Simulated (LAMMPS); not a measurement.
Atomistic model of a twist boundary about [110] in Ni (fcc), boundary plane (110), in-plane axes [1-11] of one grain along [-111] of the other.

Model: classical force field (static), pair style meam, file MoCoNiVFeAlCr_2nn.meam, run in LAMMPS.

Starting crystal:

```
Ni
1.0
    3.52139     0.00000     0.00000
    0.00000     3.52139     0.00000
    0.00000     0.00000     3.52139
Ni
4
Cartesian
  0.00000   0.00000   0.00000
  0.00000   1.76070   1.76070
  1.76070   0.00000   1.76070
  1.76070   1.76070   0.00000
```

Q: What does the simulation give for the disorientation (full cubic symmetry), the largest excess energy of an atom?

A: disorientation (full cubic symmetry): 60.00 °; largest excess energy of an atom: 0.26 eV.
